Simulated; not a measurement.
Reference: InP (F-43m), PBE with spin-orbit coupling, rigid bands (plane waves, PAW); axes and stresses refer to this cell.

```yaml
crystal:
  lattice:
    - [0.00000, 2.93899, 2.93899]
    - [2.93899, 0.00000, 2.93899]
    - [2.93899, 2.93899, 0.00000]
  atoms:
    - { symbol: In, position: [0.00000, 0.00000, 0.00000] }
    - { symbol: P, position: [0.25000, 0.25000, 0.25000] }
```

The hole conductivity mass is 0.57 mₑ. The band gap is 0.64 eV. The Seebeck coefficient, p-type 1e19 cm⁻³ comes out as 320 μV/K.

Task: Change: biaxial stress in (111) of -4 GPa (compression positive). What happens to hole conductivity mass, band gap, Seebeck coefficient, p-type 1e19 cm⁻³?

Result: hole conductivity mass falls to 0.29 mₑ; band gap falls to 0.25 eV; Seebeck coefficient, p-type 1e19 cm⁻³ decreases to 230 μV/K.

Task: Change: uniaxial stress along [001] of -3 GPa (compression positive). What happens to hole conductivity mass, band gap, Seebeck coefficient, p-type 1e19 cm⁻³?

Result: hole conductivity mass drops to 0.40 mₑ; band gap shrinks to 0.44 eV; Seebeck coefficient, p-type 1e19 cm⁻³ shrinks to 286 μV/K.

Task: Change: uniaxial stress along [111] of -3 GPa (compression positive). What happens to hole conductivity mass, band gap, Seebeck coefficient, p-type 1e19 cm⁻³?

Result: hole conductivity mass drops to 0.47 mₑ; band gap decreases to 0.46 eV; Seebeck coefficient, p-type 1e19 cm⁻³ falls to 288 μV/K.

Masses are for dilute carriers at 300 K, harmonic means over directions unless an axis is named. Seebeck coefficients are for the stated density at 300 K, with one relaxation time for all states and whether or not that doping can be reached. Stresses and pressures are the targets of the relaxation.  The structure type is held under load, also where the real crystal would transform.
